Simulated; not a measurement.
**PBE-D3(BJ) against PBEsol-D3(BJ): WS2, tensor shear ε_yz = +2.16 %**

Take WS2 in the 2H-MoS2 type structure (space group P6_3/mmc, No. 194; a = 3.1543 Å, c = 12.1409 Å; layered, stacked along the Cartesian z axis) as the base. Axes: x lies along a and z along c of the hexagonal cell.

(Cell as relaxed with PBE-D3(BJ).)

Levels (PAW, earlier PAW set): PBE-D3(BJ) (420 eV, no spin-orbit coupling); PBEsol-D3(BJ) (420 eV, scalar-relativistic without spin-orbit coupling).

Each level relaxes its own structure.

```tsv
base	PBE-D3(BJ)	PBEsol-D3(BJ)
volume per atom	17.44 Å³	16.49 Å³
lattice parameter a	3.154 Å	3.115 Å
band gap	0.88 eV	0.66 eV
```

Now apply this change: a pure shear with ε_yz = ε_zy = 0.0216; the atoms relax in the strained cell.

```tsv
quantity	PBE-D3(BJ)	PBEsol-D3(BJ)
energy relative to the base (free energy F)	+2.0 meV/atom	…
largest internal atomic displacement	0.099 Å	…
smallest direct gap	1.83 eV	…
```

Question: Predict the PBEsol-D3(BJ) column.

Answer: 
- energy relative to the base (free energy F), PBEsol-D3(BJ): +3.2 meV/atom
- largest internal atomic displacement, PBEsol-D3(BJ): 0.094 Å
- smallest direct gap, PBEsol-D3(BJ): 1.92 eV

PBE-D3(BJ)'s energy relative to the base lies 1.1 meV/atom below PBEsol-D3(BJ)'s; PBE-D3(BJ)'s largest internal atomic displacement lies 0.0055 Å above PBEsol-D3(BJ)'s; PBE-D3(BJ)'s smallest direct gap lies 0.09 eV below PBEsol-D3(BJ)'s. Neither level is exact; PBEsol-D3(BJ) is the comparison here, not a measurement.

Spin-orbit coupling, missing from the scalar runs, can matter with W. No phonon test of stability was made.
